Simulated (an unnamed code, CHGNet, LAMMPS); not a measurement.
## Ladder of methods for the equilibrium lattice constant a of α-quartz-type GeO2 (metastable phase)

Reference value: 4.987 Å (measured, temperature not stated, no zero-point or thermal correction; as tabulated in Saito and Ono (2011), arXiv:1008.4998).

```json
[
 {"level (code)": "ionic model pedone2006 (rigid ions, LAMMPS)", "value (Å)": "5.386", "difference (%)": "+8.00"},
 {"level (code)": "CHGNet-r²SCAN", "value (Å)": "4.945", "difference (%)": "-0.84"},
 {"level (code)": "LDA (unnamed code)", "value (Å)": "4.890", "difference (%)": "-1.95"},
 {"level (code)": "PBE (unnamed code)", "value (Å)": "5.092", "difference (%)": "+2.11"},
 {"level (code)": "PBEsol (unnamed code)", "value (Å)": "4.990", "difference (%)": "+0.06"},
 {"level (code)": "PBE-D4 (unnamed code)", "value (Å)": "4.970", "difference (%)": "-0.34"},
 {"level (code)": "rVV10 (unnamed code)", "value (Å)": "4.983", "difference (%)": "-0.08"},
 {"level (code)": "r²SCAN+rVV10 (unnamed code)", "value (Å)": "4.924", "difference (%)": "-1.26"},
 {"level (code)": "PBE0 (unnamed code)", "value (Å)": "5.060", "difference (%)": "+1.46"}
]
```

Leaving aside ionic model pedone2006 (such potentials are often fitted to it): The reference's temperature isn't stated, so close values are not ranked against it. Off by more than 1.25 %, or 1.75 % on the side where a correction would as a rule narrow the miss (bounds picked here): PBE (+2.11 %), LDA (-1.95 %), PBE0 (+1.46 %).

The measured value isn't corrected to a static lattice, so vibrations enter the comparison.  Cutoffs and k meshes differ between the levels. The unnamed code's density-functional and Hartree–Fock values are scalar-relativistic unless marked +SOC, with PAW data made under PBE.

Empirical potentials (ionic model pedone2006) are fitted to chosen data: where that held the value shown, agreement is built in, and what lay outside the fit can be far off. Machine-learned potentials (CHGNet-r²SCAN) are trained on DFT data: a solid inside that data is no test of them.

Differences are worked out from the printed values.

The unnamed code is a first-principles code.
